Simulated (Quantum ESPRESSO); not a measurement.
## Refining one setting for AlN (P6_3mc, 12 atoms in the cell)

```yaml
crystal:
  lattice:
    - [3.11483, 0.00000, 0.00000]
    - [-1.55741, 2.69752, 0.00000]
    - [0.00000, 0.00000, 15.28433]
  atoms:
    - { symbol: Al, position: [0.00000, 0.00000, 0.00000] }
    - { symbol: Al, position: [0.00000, 0.00000, 0.50000] }
    - { symbol: Al, position: [0.66667, 0.33333, 0.83325] }
    - { symbol: Al, position: [0.33333, 0.66667, 0.33325] }
    - { symbol: Al, position: [0.66667, 0.33333, 0.16650] }
    - { symbol: Al, position: [0.33333, 0.66667, 0.66650] }
    - { symbol: N, position: [0.00000, 0.00000, 0.87460] }
    - { symbol: N, position: [0.00000, 0.00000, 0.37460] }
    - { symbol: N, position: [0.66667, 0.33333, 0.70785] }
    - { symbol: N, position: [0.33333, 0.66667, 0.20785] }
    - { symbol: N, position: [0.66667, 0.33333, 0.04150] }
    - { symbol: N, position: [0.33333, 0.66667, 0.54150] }
```

Method of the run: PBEsol, GBRV 1.5 ultrasoft (PBESOL) pseudopotentials (plane waves; Quantum ESPRESSO).

The starting cell was generated: these elements placed on a structure prototype, without a prior relaxation; it need not be a known phase or ordering of this composition. Its lattice was rescaled by a random factor within 2.5 % of one. In the base run, with a pressure of about -4 GPa the cell is away from its equilibrium volume at this level.

Held fixed: ecutwfc = 40 Ry; ecutrho = 200 Ry; occupations = smearing; smearing = marzari-vanderbilt; degauss = 0.0073499 Ry; potentials = {Al: al_pbesol_v1.uspp.F.UPF, N: n_pbesol_v1.2.uspp.F.UPF}; K_POINTS = automatic 6 6 2 0 0 0; conv_thr = 1e-08 Ry; mixing_beta = 0.4.

ΔF is the free energy per atom less that of the last row (88).

| nbnd | ΔF (meV/atom) | pressure (GPa) | largest force (eV/Å) | bands | iterations |
|---|---|---|---|---|---|
| 24 | 0.00 | -3.74 | 0.154 | 24 | 11 |
| 25 | 0.00 | -3.73 | 0.154 | 25 | 12 |
| 26 | 0.00 | -3.72 | 0.154 | 26 | 12 |
| 28 | 0.00 | -3.73 | 0.154 | 28 | 12 |
| 32 | 0.00 | -3.73 | 0.154 | 32 | 11 |
| 40 | 0.00 | -3.73 | 0.154 | 40 | 11 |
| 56 | 0.00 | -3.73 | 0.154 | 56 | 8 |
| 88 | 0.00 | -3.72 | 0.154 | 88 | 8 |

Largest force within 0.02 eV/Å of the last row: from nbnd = 24 on, the coarsest one. The value it settles on is 0.154 eV/Å at this level of theory and with the other settings as held.

Energy within 2 meV/atom of the last row: from nbnd = 24 on, the coarsest one.
